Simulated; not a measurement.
Start of a relaxation of (Hf,Si)O2 alloy cell Hf3O8Si (tetragonal zirconia type start), prepared with a machine-learned potential:

```yaml
crystal:
  lattice:
    - [3.57471, 3.53568, -0.00272]
    - [-3.50231, 3.46300, 0.00049]
    - [-0.00461, -0.00329, 10.32874]
  atoms:
    - { symbol: Hf, position: [0.49834, 0.00422, 0.24031] }
    - { symbol: Si, position: [0.49842, 0.00341, 0.75610] }
    - { symbol: Hf, position: [0.99821, 0.50488, 0.25721] }
    - { symbol: Hf, position: [0.99889, 0.50299, 0.75502] }
    - { symbol: Si, position: [0.99884, 0.00330, 0.99582] }
    - { symbol: Hf, position: [0.99833, 0.00367, 0.51152] }
    - { symbol: Hf, position: [0.49916, 0.50331, 0.99718] }
    - { symbol: Hf, position: [0.49816, 0.50375, 0.49542] }
    - { symbol: O, position: [0.30157, 0.68211, 0.15478] }
    - { symbol: O, position: [0.27918, 0.82660, 0.66660] }
    - { symbol: O, position: [0.69818, 0.32413, 0.15465] }
    - { symbol: O, position: [0.71758, 0.17902, 0.66641] }
    - { symbol: O, position: [0.24093, 0.75899, 0.40378] }
    - { symbol: O, position: [0.15244, 0.75219, 0.91489] }
    - { symbol: O, position: [0.76024, 0.25325, 0.40390] }
    - { symbol: O, position: [0.84463, 0.25453, 0.91490] }
    - { symbol: O, position: [0.21880, 0.17885, 0.08517] }
    - { symbol: O, position: [0.19682, 0.32385, 0.59752] }
    - { symbol: O, position: [0.77999, 0.82720, 0.08547] }
    - { symbol: O, position: [0.80102, 0.68220, 0.59749] }
    - { symbol: O, position: [0.25970, 0.25227, 0.34824] }
    - { symbol: O, position: [0.34473, 0.25469, 0.83686] }
    - { symbol: O, position: [0.74107, 0.76010, 0.34857] }
    - { symbol: O, position: [0.65195, 0.75241, 0.83727] }
```

Computed with PBE (plane waves to 420 eV, PAW). Scalar-relativistic, without spin–orbit coupling. Its k-point mesh 5×5×2, Fermi–Dirac width 0.01 eV.

Held fixed: nothing of the cell; free forces relaxed under 0.03 eV/Å.

**Question.** What does it relax into, and how much energy is released?

**Answer.** The energy falls by 0.043 eV, and the end has space group P2/c.

```yaml
crystal:
  lattice:
    - [3.59824, 3.54038, -0.00046]
    - [-3.51649, 3.45864, 0.00028]
    - [-0.00105, -0.00030, 10.33613]
  atoms:
    - { symbol: Hf, position: [0.49903, 0.00387, 0.24570] }
    - { symbol: Si, position: [0.49902, 0.00387, 0.75629] }
    - { symbol: Hf, position: [0.99904, 0.50392, 0.25212] }
    - { symbol: Hf, position: [0.99903, 0.50383, 0.75489] }
    - { symbol: Si, position: [0.99908, 0.00379, 0.99580] }
    - { symbol: Hf, position: [0.99907, 0.00380, 0.50639] }
    - { symbol: Hf, position: [0.49907, 0.50383, 0.99720] }
    - { symbol: Hf, position: [0.49906, 0.50376, 0.49997] }
    - { symbol: O, position: [0.30484, 0.68520, 0.15604] }
    - { symbol: O, position: [0.28212, 0.82376, 0.66635] }
    - { symbol: O, position: [0.69340, 0.32236, 0.15602] }
    - { symbol: O, position: [0.71581, 0.18401, 0.66632] }
    - { symbol: O, position: [0.25658, 0.76041, 0.40437] }
    - { symbol: O, position: [0.15552, 0.75385, 0.91561] }
    - { symbol: O, position: [0.74150, 0.24724, 0.40436] }
    - { symbol: O, position: [0.84259, 0.25376, 0.91560] }
    - { symbol: O, position: [0.21598, 0.18390, 0.08573] }
    - { symbol: O, position: [0.19327, 0.32246, 0.59604] }
    - { symbol: O, position: [0.78230, 0.82365, 0.08577] }
    - { symbol: O, position: [0.80470, 0.68530, 0.59607] }
    - { symbol: O, position: [0.24150, 0.24724, 0.34771] }
    - { symbol: O, position: [0.34257, 0.25381, 0.83648] }
    - { symbol: O, position: [0.75658, 0.76041, 0.34773] }
    - { symbol: O, position: [0.65551, 0.75390, 0.83649] }
```
